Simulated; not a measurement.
Start of a relaxation of (BeS)6/(ZnO)6 zinc blende (001) superlattice on ZnO (ZnO held in this type, which need not be the stable form):

```xyz
24
Lattice="3.2656 0.0000 0.0000 0.0000 3.2656 0.0000 0.0000 0.0000 28.9298" Properties=species:S:1:pos:R:3 pbc="T T T"
Be     0.0000     0.0000     0.0000
S      1.6328     0.0000     1.2563
Be     1.6328     1.6328     2.5126
S      0.0000     1.6328     3.7688
Be     0.0000     0.0000     5.0251
S      1.6328     0.0000     6.2814
Be     1.6328     1.6328     7.5377
S      0.0000     1.6328     8.7939
Be     0.0000     0.0000    10.0502
S      1.6328     0.0000    11.3065
Be     1.6328     1.6328    12.5628
S      0.0000     1.6328    13.8190
Zn     0.0000     0.0000    15.0244
O      1.6328     0.0000    16.1790
Zn     1.6328     1.6328    17.3335
O      0.0000     1.6328    18.4881
Zn     0.0000     0.0000    19.6426
O      1.6328     0.0000    20.7971
Zn     1.6328     1.6328    21.9517
O      0.0000     1.6328    23.1062
Zn     0.0000     0.0000    24.2607
O      1.6328     0.0000    25.4153
Zn     1.6328     1.6328    26.5698
O      0.0000     1.6328    27.7244
```

The numbers are results of PBE (plane waves to 420 eV, PAW), not measurements. Scalar-relativistic, without spin–orbit coupling. Its k-point mesh 7×7×1, Fermi–Dirac width 0.01 eV.

Held fixed: cell quantities a, b, angles; free forces relaxed under 0.02 eV/Å.

Problem. What does it relax into, and how much energy is released?

Solution. The energy falls by 1.365 eV, and the end has space group Pmm2, which the start had and the run cannot lower.

```xyz
24
Lattice="3.2656 0.0000 0.0000 0.0000 3.2656 0.0000 0.0000 0.0000 29.0339" Properties=species:S:1:pos:R:3 pbc="T T T"
Be     0.0000     0.0000    -0.2349
S      1.6328     0.0000     1.0408
Be     1.6328     1.6328     2.2935
S      0.0000     1.6328     3.5654
Be     0.0000     0.0000     4.8286
S      1.6328     0.0000     6.0989
Be     1.6328     1.6328     7.3623
S      0.0000     1.6328     8.6324
Be     0.0000     0.0000     9.8956
S      1.6328     0.0000    11.1663
Be     1.6328     1.6328    12.4361
S      0.0000     1.6328    13.6834
Zn     0.0000     0.0000    15.2898
O      1.6328     0.0000    16.4487
Zn     1.6328     1.6328    17.6181
O      0.0000     1.6328    18.7620
Zn     0.0000     0.0000    19.9258
O      1.6328     0.0000    21.0753
Zn     1.6328     1.6328    22.2334
O      0.0000     1.6328    23.3885
Zn     0.0000     0.0000    24.5415
O      1.6328     0.0000    25.7018
Zn     1.6328     1.6328    26.8551
O      0.0000     1.6328    28.0210
```
